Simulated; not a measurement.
The parent structure is BP in the zinc blende structure (space group F-43m, No. 216; a = 4.5202 Å). Axes: x, y, z lie along the cube axes.

Computed with plane-wave PAW DFT at the PBEsol level (unnamed code 420 eV), no SOC, earlier PAW set.

Modification: the cell is compressed by 5.10 % along z with no lateral relaxation; the atoms relax in the strained cell.

Predict the stress tensor and what it implies for the stiffness.

Stress of the strained cell less that of the base (GPa, compression positive):
```
   5.27    0.00    0.00
   0.00    5.27    0.00
   0.00    0.00   18.58
```

Then −Δσ_ii/ε with ε = -0.0510 gives secant stiffness values (nonlinear terms included at this strain): C33 ≈ 364 GPa, C13 ≈ 103 GPa and C23 ≈ 103 GPa.

As a check, the harmonic strain energy −½ V₀ Δσ:ε is 34 meV/atom; the computed energy rise is 34 meV/atom.

No phonon test of stability was made.
